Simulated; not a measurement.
Consider AlP in the zinc blende structure (space group F-43m, No. 216; a = 5.479 Å). Axes: x, y, z lie along the cube axes.

Now apply this change: the cell is stretched by 0.81 % along z with no lateral relaxation, atoms relaxed at fixed cell.

Levels (PAW): r2SCAN (500 eV, spin-orbit coupling left out); HSE06+SOC (420 eV, noncollinear with spin-orbit coupling).

The geometry is relaxed with r2SCAN.

```
Property                                     Value
----------------------------  --------------------
r2SCAN valence-band top at Γ  0.00, 0.00, -0.04 eV
r2SCAN band gap                            1.91 eV
```

Predict the valence-band top at Γ and band gap from HSE06+SOC.

The valence-band top at Γ (three highest Kramers pairs, from the VBM) changes from 0.00, 0.00, -0.04 eV to 0.00, -0.02, -0.08 eV; the band gap grows by 0.34 eV (1.91 eV → 2.25 eV).

Single points use the geometry relaxed with r2SCAN. HSE06 was sampled on its mesh, a few special points and the semilocal edge points, so its gap is an upper bound. Differences between runs with and without spin-orbit coupling are approximate. The cells carry an imposed strain or load. No phonon test of stability was made.
